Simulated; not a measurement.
**What biaxial strain +1.60 %, plane normal [001], relaxed out of plane does to Cu3Au**

The parent structure is Cu3Au in the Cu3Au type structure (space group Pm-3m, No. 221; a = 3.7808 Å; relaxed with 0.1 eV smearing). Axes: x, y, z lie along the cube axes.

It is then changed as follows: biaxial strain +1.60 %, plane normal [001], relaxed out of plane (Cartesian); in-plane vectors clamped, the third vector and the atoms free.

Computed with Kohn–Sham DFT with the PBE functional, run with PAW and 420 eV plane waves, without spin-orbit coupling. Γ-centred 15×15×15 mesh, Fermi–Dirac width 0.1 eV.

```csv
quantity,base,changed,shift
volume per atom,13.51 Å³,13.64 Å³,+0.13 Å³
shortest interatomic distance,2.673 Å,2.666 Å,-0.0076 Å
energy relative to the base (free energy F),0 meV/atom,+2.7 meV/atom,+2.7 meV/atom
"pressure (mean of the normal stresses, compression positive)",0.0 GPa,-1.2 GPa,-1.2 GPa
band gap,zero,zero,–
out-of-plane strain,–,-2.20 %,–
ratio −ε⊥/ε∥,–,1.38,–
mean in-plane stress (compression positive),–,-1.9 GPa,–
```

Whether these cells are dynamically stable was not tested. All final runs are without spin polarisation.
